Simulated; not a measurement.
bcc Nb: the defect Nb vacancy + Nb vacancy (V_Nb+V_Nb)

Level of theory: PBE, PAW (plane waves to 420 eV). Cell and caveats: 54-site cell; 4×4×4 shifted k-points; start: the Nb site; Nb 2.87 Å away; not converged in cell size; the relaxation kept the symmetry of the starting site; relaxed from one start, so a lower configuration may exist.

Neighbours after relaxation, in Å: of the emptied site: Nb 2.67, Nb 2.78, Nb 2.78, Nb 2.78, Nb 2.79, Nb 2.79, Nb 2.79; of the emptied site: Nb 2.67, Nb 2.78, Nb 2.78, Nb 2.78, Nb 2.79, Nb 2.79, Nb 2.79.

Formation energies E_f are those of the neutral cell. Chemical conditions: host crystal and elements as references (Δμ(Nb) = 0.00 eV; only phases computed here count, gases as isolated molecules at 0 K). Reference phases: Nb: bcc Nb.

The name describes the start; the neighbours show where the atoms ended.

```json
[
 {"charge": "0", "moment (μB)": "not spin-polarised", "point group": "D3d", "largest move off a lattice site (Å)": "0.20", "E_f, host crystal and elements as references (eV)": "5.37"}
]
```

Point groups are those of the whole cell at tolerances of 0.03 and 0.1 Å ("near" where only the looser one holds); none is given for unsettled states.

All states together cost very roughly 28 core-minutes.
